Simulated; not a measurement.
**MoS2: point defects**

Base system: a 9-atom supercell of MoS2 in the 3R-MoS2 type structure (space group R3m, No. 160; a = 3.1754 Å, c = 18.5860 Å (hexagonal axes); layered, stacked along the Cartesian z axis) at its relaxed geometry.

One neutral defect a cell, atoms relaxed at fixed cell.

Level of theory: r2SCAN+rVV10, spin-orbit coupling left out, earlier PAW set.

| variant | largest displacement of a host atom from its site in the perfect cell | pressure |
|---|---|---|
| perfect supercell | – | 0.0 GPa |
| Mo on a S site (antisite), symmetric start | 0.08 Å | -5.0 GPa |
| H interstitial (started 2.07 Å from the nearest host atom) | 0.06 Å | 0.9 GPa |
| Ru on a Mo site, symmetric start | 0.09 Å | 0.8 GPa |
| S vacancy | 0.06 Å | -4.5 GPa |
| Pd on a S site | … | … |

### Question
Complete the table.

### Answer

- Pd on a S site, largest displacement of a host atom from its site in the perfect cell: 0.07 Å
- Pd on a S site, pressure: -3.6 GPa

The magnetic state is the one reached from the starting moments; the real material's order can differ, and small cells can't hold many antiferromagnetic ones. The cell is small, so the values are those of an ordered compound at a high defect concentration; dilute-limit values will differ. A case with no gap was solved on a k-mesh chosen for an insulator, which is coarse for it. Defects with a symmetric start kept the site's symmetry and may sit on a saddle; the others started slightly shaken. Seeded moments were not kept for H interstitial (started 2.07 Å from the nearest host atom), Ru on a Mo site, S vacancy and Pd on a S site. Mo on a S site (antisite) ended magnetic, with 2.0 μB a cell.
